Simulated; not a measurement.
Input for (CdS)5/(CdSe)1 wurtzite (10-10) superlattice on CdSe:

Input:
```yaml
crystal:
  lattice:
    - [4.383208508, 0.0, 0.0]
    - [0.0, 7.154441559, 0.0]
    - [0.0, 0.0, 21.42487368]
  atoms:
    - { symbol: Cd, position: [0.0, 0.0, 0.0] }
    - { symbol: S, position: [0.0, 0.376, 0.0] }
    - { symbol: Cd, position: [0.5, 0.5, 0.0548564] }
    - { symbol: S, position: [0.5, 0.876, 0.0548564] }
    - { symbol: Cd, position: [0.5, 0.0, 0.1645694] }
    - { symbol: S, position: [0.5, 0.376, 0.1645694] }
    - { symbol: Cd, position: [0.0, 0.5, 0.2194258] }
    - { symbol: S, position: [0.0, 0.876, 0.2194258] }
    - { symbol: Cd, position: [0.0, 0.0, 0.3291388] }
    - { symbol: S, position: [0.0, 0.376, 0.3291388] }
    - { symbol: Cd, position: [0.5, 0.5, 0.3839952] }
    - { symbol: S, position: [0.5, 0.876, 0.3839952] }
    - { symbol: Cd, position: [0.5, 0.0, 0.4937081] }
    - { symbol: S, position: [0.5, 0.376, 0.4937081] }
    - { symbol: Cd, position: [0.0, 0.5, 0.5485645] }
    - { symbol: S, position: [0.0, 0.876, 0.5485645] }
    - { symbol: Cd, position: [0.0, 0.0, 0.6582775] }
    - { symbol: S, position: [0.0, 0.376, 0.6582775] }
    - { symbol: Cd, position: [0.5, 0.5, 0.7131339] }
    - { symbol: S, position: [0.5, 0.876, 0.7131339] }
    - { symbol: Cd, position: [0.5, 0.0, 0.8270415] }
    - { symbol: Se, position: [0.5, 0.376, 0.8270415] }
    - { symbol: Cd, position: [0.0, 0.5, 0.8860924] }
    - { symbol: Se, position: [0.0, 0.876, 0.8860924] }
basis:
  ecutwfc: 420
  ecutrho_ratio: 4
  xc_grid: 2
kpoints:
  mp_grid: { grid: [6, 4, 1] }
hamiltonian:
  xc: pbe
  dispersion: none
  pseudopotentials: { kind: paw }
scf:
  n_extra_bands: 23
  occupations: { method: fermi_dirac, width: 0.01 }
output:
  forces: true
  stress: true
  eigenstates:
    kpoints:
      - [0, 0, 0]
      - [0, 0, 0.5]
      - [0.5, 0.5, 0]
      - [0.5, 0, 0]
      - [0, 0.5, 0]
    e_range: [-4.0, 6.0]
    localisation: true
relax:
  f_tol: 0.02
  max_steps: 60
  cell: { fix: [a, b, angles], stress_tol: 0.08 }
```

All values below come from PBE (plane waves to 420 eV, PAW). No spin–orbit coupling. Its k-point mesh 6×4×1, Fermi–Dirac width 0.01 eV.

**Question.** Write the closing report of this run, without the band table and long remarks, to eight decimals at most.

**Answer.** 
```
SCF converged after 5 iterations
Free energy (F): -119027.366088 eV
Harris-Foulkes:  -119027.366088 eV  (|F-HF|=5.82e-10)
Internal energy: -119027.366088 eV  (E = F + TS)
E sigma→0 (E₀):  -119027.366088 eV
Fermi energy:    6.357134 eV
--- Per-component energies (eV) ---
  E_band       = -7167.253766
  E_kinetic    = 7343.176506
  E_local      = -56415.082713  (includes V_loc(G=0)·N_el)
  E_nonlocal   = -501.428349
  E_hartree    = 26111.630963
  E_xc         = -3289.193738
  E_vxc        = -3714.736942  (∫ρ·V_xc dr)
  E_paw        = -58830.596054  (= ΣΔE_a)
  E_vpaw       = -6102.443031  (= ΣTr[D̂ρ^β])
  E_aug_tail   = -0.001038  (compensation charges beyond the density's cutoff)
  E_ewald      = -33445.871665
  E_smearing   = 0.000000  (= −TS)
  E_closure    = 0.000000  (closes the sum)
  Σ components = -119027.366088   (vs F -119027.366088, Δ=0.00e0)
--- Forces (eV/Å), atoms counted from 1 ---
  atom   1  Cd     0.00000000    -0.00111303    -0.00017284
  atom   2  S     0.00000000    -0.00375714    -0.00188125
  atom   3  Cd     0.00000000    -0.00077656    -0.00004162
  atom   4  S     0.00000000     0.00018527    -0.00971060
  atom   5  Cd     0.00000000    -0.00110309     0.00883189
  atom   6  S     0.00000000     0.00106774    -0.00210292
  atom   7  Cd     0.00000000     0.00387881     0.00153343
  atom   8  S      0.00000000    -0.00064984     0.00356900
  atom   9  Cd     0.00000000     0.00125474    -0.00313503
  atom  10  S     0.00000000    -0.00070419    -0.00290615
  atom  11  Cd     0.00000000     0.00125474     0.00313503
  atom  12  S     0.00000000    -0.00070419     0.00290615
  atom  13  Cd     0.00000000     0.00387881    -0.00153343
  atom  14  S      0.00000000    -0.00064984    -0.00356900
  atom  15  Cd     0.00000000    -0.00110309    -0.00883189
  atom  16  S     0.00000000     0.00106774     0.00210292
  atom  17  Cd     0.00000000    -0.00077656     0.00004162
  atom  18  S     0.00000000     0.00018527     0.00971060
  atom  19  Cd     0.00000000    -0.00111303     0.00017284
  atom  20  S     0.00000000    -0.00375714     0.00188125
  atom  21  Cd    0.00000000    -0.00387481     0.00050118
  atom  22  Se    0.00000000     0.00559181    -0.00622233
  atom  23  Cd    0.00000000    -0.00387481    -0.00050118
  atom  24  Se    0.00000000     0.00559181     0.00622233
  max |Σ_I F_I| component: 5.46e-7 eV/Å
--- Stress (GPa, compression-positive) ---
       -2.413862       0.000000       0.000000
        0.000000      -3.252275       0.000000
        0.000000       0.000000      -0.010842
  P = ⅓ Tr σ = -1.8923 GPa (-18.923 kbar)
--- Relaxed structure (4 steps of the walk, 4 accepted, 1 SCFs on fresh bases) ---
  F+E_penalty+E_count = -119027.36608844 eV   max|allowed force component| = 9.711e-3 eV/Å   (the final SCF, on the basis selected at the relaxed cell)
  cell:  # Å, volume = 663.1131 Å³
    - [4.38320851, 0.0, 0.0]
    - [0.0, 7.15444156, 0.0]
    - [0.0, 0.0, 21.14558512]
  atoms:
    - { symbol: Cd, position: [0.0, 0.00714932, 0.00163069] }
    - { symbol: S, position: [0.0, 0.37338717, 0.00466511] }
    - { symbol: Cd, position: [0.5, 0.50664868, 0.05513521] }
    - { symbol: S, position: [0.5, 0.87395638, 0.05184390] }
    - { symbol: Cd, position: [0.5, 0.00573840, 0.16531733] }
    - { symbol: S, position: [0.5, 0.37397656, 0.16878113] }
    - { symbol: Cd, position: [0.0, 0.50541557, 0.21948355] }
    - { symbol: S, position: [0.0, 0.87377688, 0.21578201] }
    - { symbol: Cd, position: [0.0, 0.00533174, 0.32945210] }
    - { symbol: S, position: [0.0, 0.37364578, 0.33315839] }
    - { symbol: Cd, position: [0.5, 0.50533174, 0.38368181] }
    - { symbol: S, position: [0.5, 0.87364578, 0.37997552] }
    - { symbol: Cd, position: [0.5, 0.00541557, 0.49365036] }
    - { symbol: S, position: [0.5, 0.37377688, 0.49735191] }
    - { symbol: Cd, position: [0.0, 0.50573840, 0.54781659] }
    - { symbol: S, position: [0.0, 0.87397656, 0.54435278] }
    - { symbol: Cd, position: [0.0, 0.00664868, 0.65799871] }
    - { symbol: S, position: [0.0, 0.37395638, 0.66129001] }
    - { symbol: Cd, position: [0.5, 0.50714932, 0.71150323] }
    - { symbol: S, position: [0.5, 0.87338717, 0.70846881] }
    - { symbol: Cd, position: [0.5, -0.01027510, 0.82361358] }
    - { symbol: Se, position: [0.5, 0.36724862, 0.82940708] }
    - { symbol: Cd, position: [0.0, 0.48972490, 0.88952033] }
    - { symbol: Se, position: [0.0, 0.86724862, 0.88372684] }
```

Cost: around 13 core-minutes (rough).
